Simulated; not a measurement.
A calculation on CaO (Fm-3m, No. 225, 8 atoms in the cell; start mp-1079707) returned lattice constant a 4.795 Å, bulk modulus 117 GPa, cohesive energy 5.68 eV/atom.

### Question
Which level of theory produced these numbers?
A. LDA
B. PBE
C. PBEsol
D. r²SCAN

### Answer
D, r²SCAN

The others give: LDA 4.708 Å, 129 GPa, 6.35 eV/atom; PBE 4.831 Å, 106 GPa, 5.46 eV/atom; PBEsol 4.767 Å, 116 GPa, 5.79 eV/atom.

Unless a cell is named, each level is at its own relaxed cell (LDA 13.04, PBE 14.09, PBEsol 13.54, r²SCAN 13.78 Å³/atom).

Caveats: the bulk modulus is −V dP/dV from two relaxed cells at ±2 % in volume (LDA, PBE, PBEsol, r²SCAN); the relaxation could not lower the start's symmetry, so the cell can be a saddle point above a distorted one (LDA, PBE, PBEsol, r²SCAN). The program's density-functional and Hartree–Fock values are scalar-relativistic unless marked +SOC, with PAW data made under PBE.

A start named mp-… is a Materials Project structure, which need not be a measured phase.
